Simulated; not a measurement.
# Ba: response to strain

Take Ba in the bcc (W type) structure (space group Im-3m, No. 229; relaxed with 0.1 eV smearing) as the base.

```
Ba
1.0
   -2.51207     2.51207     2.51207
    2.51207    -2.51207     2.51207
    2.51207     2.51207    -2.51207
Ba
1
Direct
  0.00000   0.00000   0.00000
```

Cartesian axes are those of the cell as printed.

Strains are applied to the cell and any free atomic positions relax.

Calculations: plane-wave PAW DFT at the PBE level (unnamed code 420 eV), no spin-orbit coupling.

Notes on the quantities. energy relative to the base: free energy F.

```tsv
change	energy relative to the base	pressure	shortest interatomic distance	space group
base	0 meV/atom	0.0 GPa	4.351 Å	Im-3m (No. 229)
isotropic strain −5.22 %	+46 meV/atom	1.7 GPa	4.124 Å	Im-3m (No. 229)
isotropic strain +0.99 %	+1.5 meV/atom	-0.2 GPa	4.394 Å	Im-3m (No. 229)
uniaxial strain ε_yy = −1.96 %	…	…	4.323 Å	I4/mmm (No. 139)
tensor shear ε_xy = +0.97 %	+0.8 meV/atom	0.0 GPa	4.323 Å	Fmmm (No. 69)
tensor shear ε_xy = −0.71 %	+0.4 meV/atom	0.0 GPa	4.330 Å	Fmmm (No. 69)
```

Problem. Complete the table.

Solution. 
- uniaxial strain ε_yy = −1.96 %, energy relative to the base: +0.9 meV/atom
- uniaxial strain ε_yy = −1.96 %, pressure: 0.2 GPa

Whether these cells are dynamically stable was not tested. The base started in Cmcm and relaxed to Im-3m at this level.
